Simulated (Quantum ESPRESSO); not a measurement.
Quantum ESPRESSO run on Ba2Hg (P1, 3 atoms in the cell): self-consistent single point.

Method: PBEsol, GBRV 1.5 ultrasoft (PBESOL) pseudopotentials (plane waves; Quantum ESPRESSO).

The change in words: lattice scaled by 0.98. Reference geometry:
```
Ba2Hg
1.0
   -2.11409     2.11409     7.68045
    2.11409    -2.11409     7.68045
    2.11409     2.11409    -7.68045
Ba Hg
2 1
Direct
  0.36620   0.37235   0.99927
  0.62732   0.63338   0.99977
  0.00648   0.99426   0.00096
```

Reference input (self-consistent single point, DFT, PBEsol, plane waves, GBRV 1.5 ultrasoft (PBESOL) pseudopotentials): ecutwfc = 40 Ry; ecutrho = 200 Ry; occupations = smearing; smearing = fermi-dirac; degauss = 0.0073499 Ry; potentials = {Ba: ba_pbesol_v1.uspp.F.UPF, Hg: hg_pbesol_v1.uspp.F.UPF}; K_POINTS = automatic 4 4 6 0 0 0; conv_thr = 1e-10 Ry. This run's input differs from it in these lines:

```diff
@@ -31,5 +31,5 @@
 CELL_PARAMETERS {angstrom}
-  -2.114090000     2.114090000     7.680450000
-   2.114090000    -2.114090000     7.680450000
-   2.114090000     2.114090000    -7.680450000
+  -2.071808000     2.071808000     7.526841000
+   2.071808000    -2.071808000     7.526841000
+   2.071808000     2.071808000    -7.526841000
```

Output, abridged:

```
     Self-consistent Calculation

     iteration #  1     ecut=    40.00 Ry     beta= 0.70

     Threshold (ethr) on eigenvalues was too large:
     Diagonalizing with lowered threshold

     negative rho (up, down):  1.817E-01 0.000E+00

     total energy              =    -247.91978833 Ry
     estimated scf accuracy    <       0.08939346 Ry

     iteration #  2     ecut=    40.00 Ry     beta= 0.70

     negative rho (up, down):  1.803E-01 0.000E+00

     total energy              =    -247.93883042 Ry
     estimated scf accuracy    <       0.10291758 Ry

     iteration #  3     ecut=    40.00 Ry     beta= 0.70

     negative rho (up, down):  1.789E-01 0.000E+00

     total energy              =    -247.95993799 Ry
     estimated scf accuracy    <       0.00119089 Ry

   [... 8 blocks of this kind left out ...]

     iteration # 12     ecut=    40.00 Ry     beta= 0.70

     negative rho (up, down):  1.778E-01 0.000E+00

     total energy              =    -247.96119118 Ry
     estimated scf accuracy    <          3.4E-10 Ry

     iteration # 13     ecut=    40.00 Ry     beta= 0.70

     negative rho (up, down):  1.778E-01 0.000E+00
     End of self-consistent calculation

     Number of k-points >= 100: set verbosity='high' to print the bands.

     the Fermi energy is     8.0081 ev

!    total energy              =    -247.96119118 Ry
     estimated scf accuracy    <          6.9E-12 Ry
     smearing contrib. (-TS)   =      -0.00638273 Ry
     internal energy E=F+TS    =    -247.95480845 Ry

     convergence has been achieved in  13 iterations

     negative rho (up, down):  1.778E-01 0.000E+00

     Forces acting on atoms (cartesian axes, Ry/au):

     atom    1 type  1   force =    -0.00128831    0.00157862    0.00359904
     atom    2 type  1   force =    -0.00132588    0.00148077   -0.00377866
     atom    3 type  2   force =     0.00261419   -0.00305939    0.00017962

     Total force =     0.007181     Total SCF correction =     0.000005

     negative rho (up, down):  1.778E-01 0.000E+00
          total   stress  (Ry/bohr**3)                   (kbar)     P=       -2.46
  -0.00000958  -0.00000093  -0.00000005           -1.41       -0.14       -0.01
  -0.00000093  -0.00000967  -0.00000020           -0.14       -1.42       -0.03
  -0.00000005  -0.00000020  -0.00003085           -0.01       -0.03       -4.54

   JOB DONE.
```

The run converged in 13 iterations. Against the reference run the free energy falls by 12.4 meV/atom, the pressure goes from -1.27 to -0.25 GPa and the largest force goes from 0.187 to 0.110 eV/Å.

The starting cell comes from a database of computed structures (which also holds hypothetical and non-ambient phases and stackings), without a prior relaxation at this level. Its atoms were displaced at random from the sites of space group no. 139. For this run, on top of that: lattice scaled by 0.98.

Cost on one core of a shared machine: roughly 9 min.
